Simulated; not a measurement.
Starting geometry of a relaxation of a model of amorphous Si$_{24}$O$_{49}$Li$_{2}$, as a machine-learned potential (CHGNet) left it. It is a model cell: composition and starting density were chosen by hand, and all elements were melted together.

```xyz
75
Lattice="10.3585 0.0000 0.0000 0.0000 10.3585 0.0000 0.0000 0.0000 10.3585" Properties=species:S:1:pos:R:3 pbc="T T T"
Si     1.2994     1.0352     8.1077
Si     8.2321     4.6029     0.9950
Si     1.0679     4.8199     1.5228
Si     3.9474     1.0176     7.0492
Si     3.2244     6.7233     8.0039
Si     9.4726    10.2502     6.7822
Si     1.4100     7.2068    10.1401
Si     5.2106     6.4437     6.1822
Si     8.0932     6.4291     5.5689
Si     2.0302     2.4323     0.1284
Si     9.9442     1.0953     0.0231
Si     1.4940     4.7892     4.5976
Si     6.7717     1.1197     7.4253
Si     8.0556     7.2781     2.5950
Si     2.6014     7.4817     5.2735
Si     3.7035     4.1148     6.6484
Si     9.5330     8.7453     0.4364
Si     8.2143     3.2638     8.7745
Si     4.1785     1.3191     1.8814
Si     9.0947     3.7054     5.7324
Si     7.9562     1.0700     4.7312
Si     6.1527     9.7728     2.8454
Si     3.5582    10.1116     4.2302
Si     9.6222     7.5533     8.1386
O      7.4830     3.3954     1.6768
O      8.8999     6.6463     6.9848
O      2.7819     4.0767     5.2990
O      3.1132     0.5411     2.8817
O      9.0620    10.2913     0.7467
O      7.5871     5.9553     1.7572
O     10.1092     8.8387     7.2463
O      5.0636     9.4912     4.0105
O      7.2885     0.5562     3.3232
O      5.3298     0.4010     7.6863
O      5.1496     4.8009     6.2455
O      1.4061     4.3681     3.0425
O      7.9673     4.8196     5.3426
O      0.7621     1.7426     0.9436
O      9.3052     7.9195     1.8021
O      6.8364     2.4769     8.3368
O      4.9304     2.5496     2.5166
O      9.8510     4.6261     1.2192
O      3.9662     2.6382     7.2390
O      5.4203     0.1643     1.5733
O      7.9923     4.6154     9.6764
O      4.7941     7.0308     7.6564
O      8.1314     0.2323     7.6985
O      3.7065     0.7735     5.4714
O      0.3164     1.0412     6.7873
O      0.4550     6.6798     8.8738
O      8.9254    10.2069     5.2367
O      0.3413     0.2857     9.1778
O      9.0130     3.4655     7.3512
O      8.7721     8.1287     9.4498
O      8.8519     2.4376     4.7158
O      1.5529     6.4257     4.6277
O      4.1212     6.9068     5.0510
O      3.3949     1.6117     0.4650
O      0.2009     4.2940     5.4257
O      2.4775     8.9338     4.5593
O      0.8056     8.6478     0.2324
O      1.6826     2.4365     8.8703
O      6.7668     1.4036     5.8038
O      2.3425     7.5529     6.8896
O      6.8286     8.3514     2.5075
O      3.0002     5.1018     7.7706
O      6.6268     7.0726     5.7873
O      8.5955     7.0515     4.1348
O      2.7090     0.2859     7.8216
O      2.0808     3.9823     0.5583
O      2.9092     7.2426     9.5038
O      1.4491     6.3554     1.1612
O      9.0392     2.2541     9.7392
Li     6.7260     1.8208     1.8664
Li     5.9168     4.0393     2.5654
```

These are PBE, scalar-relativistic without spin-orbit coupling (plane waves to 420 eV, PAW) values and carry that method's errors. Sampling: the zone centre alone; Fermi-Dirac width 0.02 eV; no spin polarisation. The cell may change its shape at fixed volume.

Cut-offs for bonds: Si-Si 2.60 Å, Si-O 1.90 Å, Si-Li 2.65 Å, O-O 1.58 Å, O-Li 2.33 Å, Li-Li 2.86 Å. Two cations that share two anions don't count as bonded, nor two that share one unless they lie closer than Si-Si 2.38 Å, Si-Li 2.58 Å, Li-Li 2.78 Å.

Task: What does the relaxation do?

Result: The energy falls by 11 meV/atom in 13 steps, and the largest force component goes from 0.20 to 0.030 eV/Å. The run converged. Stress components of up to 1.2 GPa stay. Mean coordination at one set of cut-offs (metal atoms count anions alone where O, N, F or Cl are present): Si 4.00 to 4.00, O 2.08 to 2.06, Li 3.00 to 2.50.

Task: How do the atoms move (Å, apart from the cell's own change and a common shift)?

Result: 
```json
[
 {"atom": "O44", "dx": "-0.19", "dy": "-0.18", "dz": "-0.21"},
 {"atom": "O66", "dx": "0.11", "dy": "0.14", "dz": "0.24"},
 {"atom": "O71", "dx": "0.07", "dy": "0.13", "dz": "0.24"},
 {"atom": "O64", "dx": "0.17", "dy": "0.16", "dz": "0.14"},
 {"atom": "O27", "dx": "-0.14", "dy": "0.04", "dz": "0.23"},
 {"atom": "Si5", "dx": "0.13", "dy": "0.13", "dz": "0.20"},
 {"atom": "O33", "dx": "-0.10", "dy": "-0.02", "dz": "-0.23"},
 {"atom": "O61", "dx": "0.06", "dy": "0.00", "dz": "0.24"},
 {"atom": "O41", "dx": "0.13", "dy": "-0.16", "dz": "-0.13"},
 {"atom": "Li74", "dx": "0.03", "dy": "0.05", "dz": "-0.23"},
 {"atom": "O46", "dx": "0.10", "dy": "0.04", "dz": "0.21"},
 {"atom": "Si16", "dx": "-0.02", "dy": "0.06", "dz": "0.22"},
 {"atom": "O39", "dx": "-0.05", "dy": "0.14", "dz": "0.15"},
 {"atom": "O51", "dx": "-0.16", "dy": "-0.05", "dz": "-0.13"},
 {"atom": "O56", "dx": "-0.05", "dy": "0.04", "dz": "0.19"},
 {"atom": "O67", "dx": "-0.05", "dy": "-0.17", "dz": "0.09"},
 {"atom": "O49", "dx": "-0.09", "dy": "-0.15", "dz": "-0.08"},
 {"atom": "O35", "dx": "-0.06", "dy": "-0.01", "dz": "0.18"},
 {"atom": "Li75", "dx": "0.07", "dy": "-0.17", "dz": "0.04"},
 {"atom": "O62", "dx": "-0.16", "dy": "0.02", "dz": "-0.09"},
 {"atom": "O29", "dx": "0.17", "dy": "0.05", "dz": "0.03"},
 {"atom": "O43", "dx": "-0.02", "dy": "0.06", "dz": "0.17"},
 {"atom": "Si22", "dx": "-0.09", "dy": "-0.05", "dz": "-0.15"},
 {"atom": "O31", "dx": "-0.13", "dy": "-0.08", "dz": "-0.10"},
 {"atom": "O50", "dx": "0.13", "dy": "0.11", "dz": "-0.02"},
 {"atom": "O55", "dx": "-0.08", "dy": "-0.06", "dz": "-0.14"},
 {"atom": "O30", "dx": "0.09", "dy": "0.07", "dz": "-0.13"},
 {"atom": "Si17", "dx": "0.10", "dy": "0.04", "dz": "0.13"},
 {"atom": "Si19", "dx": "0.00", "dy": "-0.10", "dz": "-0.13"},
 {"atom": "Si7", "dx": "0.08", "dy": "0.07", "dz": "0.13"},
 {"atom": "O37", "dx": "-0.04", "dy": "-0.06", "dz": "-0.15"},
 {"atom": "Si21", "dx": "-0.08", "dy": "-0.02", "dz": "-0.14"},
 {"atom": "Si8", "dx": "-0.01", "dy": "-0.04", "dz": "0.16"},
 {"atom": "O68", "dx": "-0.15", "dy": "0.01", "dz": "0.06"},
 {"atom": "Si12", "dx": "-0.07", "dy": "0.06", "dz": "0.13"},
 {"atom": "O58", "dx": "-0.08", "dy": "0.04", "dz": "-0.13"},
 {"atom": "Si6", "dx": "-0.10", "dy": "-0.08", "dz": "-0.07"},
 {"atom": "O63", "dx": "-0.03", "dy": "-0.03", "dz": "-0.14"},
 {"atom": "O26", "dx": "0.00", "dy": "-0.13", "dz": "0.05"},
 {"atom": "O28", "dx": "0.03", "dy": "-0.05", "dz": "-0.13"},
 {"atom": "O60", "dx": "0.13", "dy": "-0.03", "dz": "-0.03"},
 {"atom": "O54", "dx": "0.13", "dy": "0.00", "dz": "0.04"},
 {"atom": "O65", "dx": "-0.08", "dy": "-0.03", "dz": "-0.11"},
 {"atom": "Si20", "dx": "-0.04", "dy": "-0.03", "dz": "-0.12"},
 {"atom": "O52", "dx": "0.12", "dy": "-0.05", "dz": "0.01"},
 {"atom": "Si9", "dx": "-0.08", "dy": "-0.10", "dz": "0.01"},
 {"atom": "O59", "dx": "-0.10", "dy": "0.02", "dz": "-0.07"},
 {"atom": "O38", "dx": "0.06", "dy": "0.10", "dz": "0.04"},
 {"atom": "O69", "dx": "0.00", "dy": "0.11", "dz": "-0.05"},
 {"atom": "O53", "dx": "-0.01", "dy": "-0.08", "dz": "-0.09"},
 {"atom": "O57", "dx": "-0.03", "dy": "-0.05", "dz": "0.10"},
 {"atom": "O36", "dx": "0.08", "dy": "0.06", "dz": "0.06"},
 {"atom": "Si18", "dx": "0.05", "dy": "-0.06", "dz": "-0.07"},
 {"atom": "O45", "dx": "0.05", "dy": "-0.07", "dz": "-0.06"},
 {"atom": "Si13", "dx": "0.00", "dy": "-0.04", "dz": "-0.10"},
 {"atom": "Si11", "dx": "0.10", "dy": "0.00", "dz": "-0.01"},
 {"atom": "Si15", "dx": "0.05", "dy": "0.04", "dz": "0.08"},
 {"atom": "O48", "dx": "-0.02", "dy": "0.08", "dz": "-0.06"},
 {"atom": "Si4", "dx": "-0.02", "dy": "0.09", "dz": "0.02"},
 {"atom": "O73", "dx": "0.05", "dy": "-0.06", "dz": "-0.04"},
 {"atom": "O34", "dx": "0.01", "dy": "0.07", "dz": "-0.06"},
 {"atom": "Si10", "dx": "-0.05", "dy": "0.06", "dz": "-0.03"},
 {"atom": "O40", "dx": "0.05", "dy": "-0.03", "dz": "-0.06"},
 {"atom": "Si14", "dx": "-0.04", "dy": "0.07", "dz": "-0.03"},
 {"atom": "O25", "dx": "0.02", "dy": "0.08", "dz": "0.01"},
 {"atom": "O72", "dx": "0.01", "dy": "0.00", "dz": "0.08"},
 {"atom": "Si23", "dx": "0.04", "dy": "-0.01", "dz": "-0.07"},
 {"atom": "O47", "dx": "-0.04", "dy": "-0.05", "dz": "-0.05"},
 {"atom": "Si1", "dx": "-0.02", "dy": "-0.04", "dz": "-0.06"},
 {"atom": "O32", "dx": "0.02", "dy": "0.03", "dz": "-0.06"},
 {"atom": "O70", "dx": "-0.03", "dy": "0.05", "dz": "0.00"},
 {"atom": "O42", "dx": "0.01", "dy": "0.02", "dz": "0.04"},
 {"atom": "Si24", "dx": "0.04", "dy": "-0.01", "dz": "0.00"},
 {"atom": "Si3", "dx": "0.00", "dy": "0.03", "dz": "0.02"},
 {"atom": "Si2", "dx": "0.03", "dy": "0.01", "dz": "0.00"}
]
```
